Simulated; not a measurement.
# Point defect H on the N site in wurtzite GaN

Method: PBE, PAW (plane waves to 420 eV). A 3×2×2 supercell of 96 sites was used; the energies come from a 2×2×2 shifted sampling of its zone. Site at the start: the N site. Finite-size correction: monopole term and site-potential alignment. Dielectric constants: PBE linear response of the host. Host gap at this level: 1.71 eV. A cell of this size leaves errors of a few tenths of an eV. The semilocal functional narrows the gap, so deep levels can fall outside it. Spin–orbit coupling is left out. Each state is the lowest found from its start.

Formation energies E_f are given with the Fermi level at the valence-band maximum. Chemical conditions: Ga-rich (Δμ(N) = -0.88 eV, Δμ(H) = -0.041 eV, bounded by NH3 molecule; only phases computed here count, gases as isolated molecules at 0 K); N-rich (Δμ(N) = 0.00 eV, Δμ(H) = -0.34 eV, bounded by NH3 molecule; only phases computed here count, gases as isolated molecules at 0 K). Reference phases: H: H2 molecule in a box, N: N2 molecule in a box.

Charges from +2 to −1 were run; one beyond them could lie lower near a band edge.

```
charge         moment (μB)  largest move off a lattice site (Å)  image correction with alignment (eV)  E_f, Ga-rich (eV)  E_f, N-rich (eV)
------  ------------------  -----------------------------------  ------------------------------------  -----------------  ----------------
+2      not spin-polarised                                 0.33                                  0.52              -0.09              1.08
+1*                    1.0                                 0.74                                     –                  –                 –
0†      not spin-polarised                                 1.17                                  0.00               2.86              4.04
−1*               quenched                                 1.14                                     –                  –                 –
```

* At this level the carrier isn't localised at the defect: at charge +1 electrons occupy the conduction band; at charge −1 electrons occupy the conduction band. Such a state is shallow or no state of the defect, and this cell gives it no level.

† Not settled in this cell, so no level is given: charge 0: carriers not clearly localised.

Starting moments that weren't kept: charge −1 began with 1 μB and ended with 0.0.

Flagged in the runs: a host whose relaxation on this sampling wasn't shown to rest, a strain field that reaches the edge of the cell.
